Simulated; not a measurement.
## Pb2Au: alloy series

Take Pb2Au (space group I4/mcm, No. 140; a = 7.3244 Å, c = 5.6746 Å) as the base.

The other end (x = 1) is Pb₂P (space group I4/mcm, No. 140; a hypothetical phase, not in the database extracts checked): 25.54 Å³/atom, gap zero; this end may not be an ambient phase.

P replaces a fraction x of Au; each row is one arrangement (x, atoms in the cell, starting space group or random), fully relaxed.

Level of theory: PBEsol, PAW, 420 eV (without spin-orbit coupling).

Notes on the quantities. mixing energy: to 0.01 eV only: unlike meshes or grids; against an end that may be hypothetical.

```
change                       volume per atom  mixing energy
---------------------------  ---------------  -------------
base                                25.37 Å³              –
x(P) = 0.25, 12 atoms, C2           25.42 Å³  +0.01 eV/atom
x(P) = 0.25, 12 atoms, C222                ?   0.00 eV/atom
x(P) = 0.5, 6 atoms, I422           25.42 Å³   0.00 eV/atom
```

### Question
Complete the table.

### Answer

- x(P) = 0.25, 12 atoms, C222, volume per atom: 25.40 Å³

Each cell is one ordered arrangement of few atoms, which overstates ordering effects compared with a random alloy. No phonon test of stability was made. The base started in Ibam and relaxed to I4/mcm at this level. All final runs are without spin polarisation.
